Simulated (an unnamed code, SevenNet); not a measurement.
For LiZnPS4 (I-4, No. 82), the machine-learned potential SevenNet-0 (trained on PBE and PBE+U data) gives:

| Quantity | Result |
|---|---|
| lattice parameter a | 5.797 Å |
| lattice parameter c | 9.142 Å |

What does PBEsol (unnamed code, PAW) give for the same quantities?


- lattice constant a: 5.729 Å (falls by 1.2 %)
- lattice parameter c: 8.876 Å (falls by 2.9 %)

Changes are worked out from the printed values.

Unless a cell is named, each level is at its own relaxed cell (SevenNet-0 21.94, PBEsol 20.81 Å³/atom).

The unnamed code's density-functional and Hartree–Fock values are scalar-relativistic unless marked +SOC, with PAW data made under PBE.
